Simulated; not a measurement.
A geometry from early in the relaxation of a 2x1 cell of the 1x1 (10-10) surface of wurtzite AlN (cut with top plane Al + N), relaxed from a rattled start.

Host crystal: wurtzite AlN, with a band gap (PBE, scalar-relativistic without spin-orbit coupling).

```
CELL_PARAMETERS angstrom
      6.26051     0.00000     0.00000
      0.00000     5.01816     0.00000
      0.00000     0.00000    28.50000
ATOMIC_POSITIONS crystal
  Al 0.25000 0.02241 0.35083
  Al 0.75000 0.02241 0.35083
  N  0.25000 0.37314 0.34316
  N  0.75000 0.37314 0.34316
  Al 0.00000 0.48987 0.37024
  Al 0.50000 0.48987 0.37024
  N  0.00000 0.87145 0.37292
  N  0.50000 0.87145 0.37292
  Al 0.00000 0.99850 0.43815
  Al 0.50000 0.99850 0.43815
  N  0.00000 0.37756 0.43675
  N  0.50000 0.37756 0.43675
  Al 0.25000 0.49439 0.46754
  Al 0.75000 0.49439 0.46754
  N  0.25000 0.87668 0.46832
  N  0.75000 0.87668 0.46832
  Al 0.25087 0.00009 0.53314
  Al 0.74676 0.99854 0.53222
  N  0.25386 0.37025 0.53286
  N  0.75047 0.36807 0.53123
  Al 0.99888 0.49827 0.56134
  Al 0.49470 0.49658 0.56158
  N  0.00116 0.87812 0.56208
  N  0.50051 0.88222 0.56298
  Al 0.99616 0.99340 0.63062
  Al 0.50313 0.98955 0.62816
  N  0.99985 0.36610 0.62846
  N  0.49841 0.36351 0.62629
  Al 0.25229 0.52420 0.64993
  Al 0.75013 0.52328 0.64898
  N  0.25385 0.87238 0.65723
  N  0.74773 0.87732 0.65416
```

Slab: 32 atoms, 8.9 Å thick at the start (thin: gaps and levels are the slab's own); k 3x4x1, smearing 0.01 eV, dipole-corrected; one frame; no spin, no spin-orbit, no U.

Which of the free atoms feel forces over three tenths of the largest with PBE, and what are they? Held atoms (counted from 1): 1, 2, 3, 4, 5, 6, 7, 8, 9, 10, 11, 12, 13, 14, 15, 16.



| atom | Fx (eV/Å) | Fy | Fz |
|---|---|---|---|
| Al25 | 1.23 | -0.42 | -0.46 |
| N19 | -0.82 | 0.76 | -0.71 |
| N32 | 0.15 | -0.89 | 0.80 |
| N20 | -0.23 | 1.10 | 0.22 |
| Al22 | 1.02 | 0.35 | 0.25 |
| N28 | 0.27 | 1.03 | 0.29 |
| Al26 | -0.97 | -0.02 | 0.17 |
| Al18 | 0.53 | -0.70 | -0.08 |
| N27 | 0.13 | 0.82 | -0.25 |
| Al17 | -0.14 | -0.74 | -0.41 |
| N24 | -0.14 | -0.74 | -0.12 |
| Al29 | -0.15 | -0.53 | -0.28 |
| N23 | -0.27 | -0.16 | 0.47 |
| N31 | -0.37 | 0.34 | -0.25 |
